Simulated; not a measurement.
Total g(r) from a molecular-dynamics run [in the run: 2×2×2 k-points, which a denser mesh shifts by 0.0 GPa in pressure and 0.02 eV/Å in forces]. Method: PBE (plane waves, PAW).

```csv
r (Å),g(r)
1.02,0.00
1.14,0.00
1.26,0.00
1.38,0.00
1.50,0.00
1.62,0.00
1.74,0.00
1.86,0.00
1.98,0.07
2.10,0.57
2.22,1.73
2.34,2.28
2.46,2.32
2.58,2.05
2.70,1.42
2.82,1.16
2.94,0.89
3.06,0.75
3.18,0.64
3.30,0.62
3.42,0.64
3.54,0.67
3.66,0.74
3.78,0.81
3.90,0.90
4.02,0.99
4.14,1.08
4.26,1.17
```

Question: Which system gave this curve?
A. SiNi, liquid, 1428 K
B. SnO2 (rutile type), crystal, 292 K, 9.8 GPa
C. WSi2 (C11b type), crystal, 310 K, 10.0 GPa
D. HfO2 (fluorite type; a high-temperature form), crystal, 2259 K

Answer: A, SiNi, liquid, 1428 K (mean pressure -0.7 GPa against a target of 0)
